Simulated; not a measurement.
Ru (Fm-3m, No. 225, 1 atom in the cell; start COD 1534914; another form than the element's usual one)

The numbers are results of r²SCAN+rVV10 (plane waves, PAW), not measurements.

Numerical settings: plane-wave cutoff 560 eV, 24×24×24 k mesh, Fermi–Dirac smearing 0.05 eV, no spin polarisation, scalar-relativistic PAW data made under PBE.

Cell (relaxed at this level):

Ru is taken in the cubic space group Fm-3m (No. 225), the fcc (Cu type) structure, Pearson symbol cF4. Conventional cell: a = b = c = 3.777 Å, α = β = γ = 90.00°. Ru on 4a is surrounded by 12 Ru at 2.671 Å (cuboctahedral). (Neighbours: up to the widest gap in distance over summed covalent radii, below 1.35, at either atom.)
(The calculation used a cell of 1 atom; values per cell refer to that cell.)

For Ru (Fm-3m, No. 225, 1 atom in the cell; start COD 1534914; another form than the element's usual one), the band gap is none.

Note: the relaxation could not lower the start's symmetry, so the cell can be a saddle point above a distorted one.

Spin–orbit coupling is not included.

Computed values are for the static lattice.

The program is a code for electronic structure.
